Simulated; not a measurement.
Zinc-blende InN (metastable phase) was calculated with HSE06-D3(BJ) (plane waves, PAW).

Input:

Input:
```yaml
crystal:
  lattice:
    - [0.0, 2.4260969502, 2.4260969502]
    - [2.4260969502, 0.0, 2.4260969502]
    - [2.4260969502, 2.4260969502, 0.0]
  atoms:
    - { symbol: In, position: [0.0, 0.0, 0.0] }
    - { symbol: N, position: [0.25, 0.25, 0.25] }
basis:
  ecutwfc: 460
  ecutrho_ratio: 4
  xc_grid: 2
kpoints:
  mp_grid: { grid: [10, 10, 10] }
hamiltonian:
  xc: hse06
  dispersion: d3bj
  pseudopotentials: { kind: paw }
scf:
  occupations: { method: fermi_dirac, width: 0.01 }
  convergence: { dr2_threshold: 0.0000000002 }
output:
  forces: true
  stress: true
  eigenvalues: true
```

How many irreducible k-points, plane waves at Γ does the program set up, and what pressure does the run end with?

47 irreducible k-points, 645 plane waves at Γ; P = 9.65 GPa, so the cell is compressed on average and its volume would grow at this level.

Excerpt of the program's output:

```
WARN output.stress: scf.exx.energy_threshold = 1e-6 eV is looser than the 2e-8 eV advised for a stress under a hybrid functional (1e-8 eV for each atom of the …
Crystal: 2 atoms, lattice volume = 28.560 Å³
Basis set: ecut = 460 eV, 645 PW (Γ), exchange–correlation on 50×50×50 points (8 copies of the dense FFT grid, shifted against one another)
Bands: 13, of which v1, the nominal top of the filled ones, is band 9 counted from 1 (8 counted from 0)
Symmetry: 24 space group operations
Space group: F-43m (ITA 216), of the structure as read, at distance tolerance 3.1e-5 Å
k-points: 47 of 1000 (time reversal used)
SCF iter   1: F=—  HF=-5982.142892 eV  |F-HF|=—  |Δ(HF+E_count)|=         —  Δρ=2.46e-3  dr2=2.32e-3
SCF iter   2: F=—  HF=-5982.142771 eV  |F-HF|=—  |Δ(HF+E_count)|=   1.21e-4  Δρ=9.64e-4  dr2=3.08e-4
  ...
SCF 1 converged in 6 iterations: F = -5982.142779 eV  dr2 = 8.70e-11
Crystal: 2 atoms, lattice volume = 28.560 Å³
Initial density: handed on by an earlier stage of this run
Crystal: 2 atoms, lattice volume = 28.560 Å³
SCF iter   5: F=—  HF=-5986.023138 eV  |F-HF|=—  |Δ(HF+E_count)|=   3.89e-9  Δρ=2.26e-6  dr2=1.18e-9
SCF iter   6: F=-5986.023138 eV  HF=-5986.023138 eV  |F-HF|=1.82e-11  |Δ(HF+E_count)|=  3.76e-10  Δρ=3.67e-7  dr2=2.36e-11
SCF 3 converged in 6 iterations: F = -5986.023138 eV  dr2 = 2.36e-11
Free energy (F): -5986.023138 eV
Internal energy: -5986.023138 eV  (E = F + TS)
E sigma→0 (E₀):  -5986.023138 eV
Fermi energy:    10.504859 eV
--- Forces (eV/Å), atoms counted from 1 ---
  atom   1  In     0.00000000     0.00000000    -0.00000000
  atom   2  N     -0.00000000    -0.00000000     0.00000000
--- Stress (GPa, compression-positive) ---
        9.650511       0.000000      -0.000000
        0.000000       9.650511       0.000000
       -0.000000       0.000000       9.650511
  P = ⅓ Tr σ = 9.6505 GPa (96.505 kbar)
```

The cell is one volume of an energy–volume scan, off the minimum.

The PAW data were made under PBE.

The program is a first-principles code.
